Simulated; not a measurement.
Pressure series in CsSnBr3

The parent structure is CsSnBr3 in the cubic perovskite structure (space group Pm-3m, No. 221; a = 5.896 Å).

Cell and atoms are relaxed at each pressure.

Level of theory: PBE (PAW, scalar-relativistic without spin-orbit coupling), earlier PAW set.

Computed cases, in order: pressure −2 GPa; pressure −1 GPa; 0 GPa (base); pressure 0.9 GPa; pressure 2.1 GPa; pressure 4.5 GPa; pressure 9 GPa; pressure 15 GPa; pressure 22.5 GPa; pressure 30 GPa.

**Question.** Between which two neighbouring cases does the band gap open or close?

**Answer.** Between pressure 2.1 GPa (0.17 eV) and pressure 4.5 GPa (zero). The whole series: pressure −2 GPa: 1.24 eV; pressure −1 GPa: 0.92 eV; 0 GPa (base): 0.65 eV; pressure 0.9 GPa: 0.44 eV; pressure 2.1 GPa: 0.17 eV; pressure 4.5 GPa: zero; pressure 9 GPa: zero; pressure 15 GPa: zero; pressure 22.5 GPa: zero; pressure 30 GPa: zero.

A case with no gap was solved on a k-mesh chosen for an insulator, which is coarse for it. Load acts through the strain it causes; cell and atoms are relaxed under it. Stability against distortions was not tested. No other phases were tried under pressure. The final runs are not spin-polarised. Many cubic perovskites are stable only at high temperature; tilts and polar distortions were not tested. The zero or small gap of CsSnBr3 under pressure 2.1 GPa, CsSnBr3 under pressure 4.5 GPa, CsSnBr3 under pressure 9 GPa and CsSnBr3 under pressure 15 GPa can change with the level of theory.
